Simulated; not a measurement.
Pb interstitial in orthorhombic CsPbBr3 (start: void with 3Br nearest, no. 1; 80-site cell, 1×2×1 shifted sampling). The numbers are results of PBE without spin–orbit coupling, PAW (plane waves to 420 eV), not measurements. The coupling would lower the conduction band, of Pb 6p states, strongly, and can shift the defect's levels. Total energies of the localised charge states, counted from that of charge +2, and their image corrections (point charge with alignment); the host's valence-band maximum lies at 2.748 eV on the cells' energy zero and its gap is 2.13 eV.

```csv
charge,moment (μB),E − E(first) (eV),correction (eV)
+2,not spin-polarised,0.000,0.465
+1,1.0,4.854,0.190
0,not spin-polarised,9.000,0.000
```

**Question.** Derive the transition levels above the valence-band maximum and say which of them are thermodynamic.

**Answer.** A level is the Fermi energy at which two charges have equal formation energy: ε(q/q′) = [E(q′) + corr(q′) − E(q) − corr(q)] / (q − q′) − E_VBM.
ε(+2/+1) = [(4.854 + 0.190) − (0.000 + 0.465)] / 1 − 2.748 = 1.83 eV
ε(+1/0) = [(9.000 + 0.000) − (4.854 + 0.190)] / 1 − 2.748 = 1.21 eV
Charge +1 lies above the lower envelope where its neighbours cross, so the level that counts is ε(+2/0) = [(9.000 + 0.000) − (0.000 + 0.465)] / 2 − 2.748 = 1.52 eV.
Thermodynamic levels at least 0.1 eV inside the gap: (+2/0) at 1.52 eV. They hold to tenths of an eV in this cell. Charges with a result: +2, +1, 0. Others weren't obtained, and one of them could lie lower, also by skipping a charge. The geometries come from one start. Flagged in the runs: a host whose relaxation on this sampling wasn't shown to rest, a strain field that reaches the edge of the cell.
